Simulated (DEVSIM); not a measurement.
System: Al/Ta2O5/p-InP capacitor, at 400 K.

```tsv
layer (left to right)	material	thickness (nm)	Na (cm⁻³)
1	Ta2O5	29.0	-
2	InP	5300	1.4e16
```

Metal gate on the left, work function 4.1 eV. Fixed charge at the semiconductor interface 0 cm⁻² (in units of +e); no interface traps.

The device is made up for the run: typed textbook-type constants, with dimensions and the other settings drawn at random. Values at 300 K; Nc and Nv go as T^1.5, mobilities as T to minus their exponent, the gap by Varshni's rule with the affinity fixed.

| parameter | Ta2O5 | InP |
|---|---|---|
| gap (eV) | 4.4 | 1.344 |
| affinity (eV) | 3.3 | 4.38 |
| permittivity | 24 | 12.5 |
| Nc (cm⁻³) | - | 5.7e17 |
| Nv (cm⁻³) | - | 1.1e19 |
| Varshni α (eV/K) | - | 0.000363 |
| Varshni β (K) | - | 162 |

DEVSIM, 1D Poisson equation in equilibrium, Boltzmann statistics, complete ionisation; no quantum confinement or tunnelling. Metal contacts follow the ideal Schottky-Mott rule: no Fermi-level pinning, no interface dipoles.

Q: Tabulate band edges, carrier densities and field at -0.8 V on the gate.

A: Energies count from the Fermi level of the right contact; mesh points crowd at the junctions.

```
x (μm)    Ec (eV)  Ev (eV)  n (cm⁻³)  p (cm⁻³)  field (V/cm)
--------  -------  -------  --------  --------  ------------
0.000       1.600   -2.800     < 1e2     < 1e2         22000
0.001667    1.604   -2.796     < 1e2     < 1e2         22000
0.005531    1.612   -2.788     < 1e2     < 1e2         22000
0.01449     1.632   -2.768     < 1e2     < 1e2         22000
0.02496     1.655   -2.745     < 1e2     < 1e2         22000
0.02798     1.662   -2.738     < 1e2     < 1e2         22000
0.02931     0.586   -0.726    3.7e10    1.2e10         43000
0.03282     0.601   -0.711    2.4e10    1.9e10         42000
0.04028     0.631   -0.680     9.8e9    4.6e10         40000
0.05890     0.703   -0.609     1.2e9    3.6e11         37000
0.1054      0.851   -0.461     1.7e7    2.7e13         27000
0.2995      1.062   -0.250     37000    1.2e16          1200
0.7061      1.067   -0.245     32000    1.4e16           ≈ 0
1.721       1.067   -0.245     32000    1.4e16           ≈ 0
4.072       1.067   -0.245     32000    1.4e16           ≈ 0
4.826       1.067   -0.245     32000    1.4e16           ≈ 0
5.128       1.067   -0.245     32000    1.4e16           ≈ 0
5.249       1.067   -0.245     32000    1.4e16           ≈ 0
5.306       1.067   -0.245     32000    1.4e16           ≈ 0
5.321       1.067   -0.245     32000    1.4e16           ≈ 0
5.326       1.067   -0.245     32000    1.4e16           ≈ 0
5.329       1.067   -0.245     32000    1.4e16           ≈ 0
```
